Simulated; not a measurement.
The parent structure is MoTe₂ (space group P6_3/mmc, No. 194; a = 3.4340 Å, c = 13.3294 Å; layered, stacked along the Cartesian z axis). This is the 2H phase in the cell relaxed at the level below, which overbinds it: both a and c come out clearly shorter than in the real crystal, and the gaps belong to this compressed cell. Axes: x lies along a and z along c of the hexagonal cell.

The values are results of plane-wave PAW DFT at the PBEsol-D3(BJ) level (unnamed code 420 eV), no spin-orbit coupling, not measurements.

Base values:

The band gap comes out as 0.33 eV.

Now apply this change: the cell is compressed by 1.20 % along z with no lateral relaxation; the atoms relax in the strained cell.

Task: How does this affect the band gap and stress?

Result: The band gap drops by 0.15 eV to 0.18 eV; the stress (xx, yy, zz, yz, xz, xy; compression positive) is (0.34, 0.34, 1.36, 0.00, 0.00, 0.00) GPa.

Spin-orbit coupling, missing from the scalar runs, can matter with Te. Whether these cells are dynamically stable was not tested. A zero or small gap of MoTe2 under uniaxial strain ε_zz = −1.20 % can be the functional's error rather than a property of the material.
